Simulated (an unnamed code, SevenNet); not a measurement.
# How the bulk modulus of zinc-blende InN (metastable phase) moves with the method

No measured value is used here.

```csv
level (code),value (GPa),cell (Å³/atom)
SevenNet-l3i5,126,16.18
LDA (unnamed code),146,15.07
PBE (unnamed code),122,16.09
PBE-D3(BJ) (unnamed code),128,15.75
Hartree–Fock (unnamed code),163,15.53
```

Each level is taken at its own relaxed cell. Cutoffs and k meshes differ between the levels. The unnamed code's density-functional and Hartree–Fock values are scalar-relativistic unless marked +SOC, with PAW data made under PBE.

Machine-learned potentials (SevenNet-l3i5) are trained on DFT data: a solid inside that data is no test of them.

The unnamed code is a quantum-chemistry and plane-wave program.
